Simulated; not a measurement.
Start from CsPbCl3 in the cubic perovskite structure (space group Pm-3m, No. 221; a = 5.736 Å). Axes: x, y, z lie along the cube axes.

Computed with PBE (plane waves to 420 eV, PAW, without spin-orbit coupling).

Strains are applied to the cell and any free atomic positions relax; under biaxial strain the out-of-plane vector relaxes too.

One change was made to it. Results:

| quantity | base | after |
|---|---|---|
| hole mass | 0.22 mₑ (at R) | 0.21 mₑ out of plane, 0.25 mₑ in plane (at R) |
| energy relative to the base (free energy F) | 0 meV/atom | +3.9 meV/atom |

Q: What was done to the base?
A. biaxial strain +3.00 %, plane normal [001], relaxed out of plane
B. biaxial strain +0.60 %, plane normal [001], relaxed out of plane
C. biaxial strain +1.20 %, plane normal [001], relaxed out of plane
D. biaxial strain +1.80 %, plane normal [001], relaxed out of plane

A: D, biaxial strain +1.80 %, plane normal [001], relaxed out of plane. For comparison, the energy relative to the base in the other runs: biaxial strain +3.00 %, plane normal [001], relaxed out of plane gives +10 meV/atom; biaxial strain +1.20 %, plane normal [001], relaxed out of plane gives +1.8 meV/atom; biaxial strain +0.60 %, plane normal [001], relaxed out of plane gives +0.5 meV/atom.

With Pb present, leaving out spin-orbit coupling can change the band edges. The levels and masses belong to the bands next to the band gap. Masses are band curvatures over ±0.01 Å⁻¹ around the edge. Stability against distortions was not tested. Many cubic perovskites are stable only at high temperature; tilts and polar distortions were not tested. This is not the structure that CsPbCl3 has at room temperature and ambient pressure.

The program is a code for electronic structure.
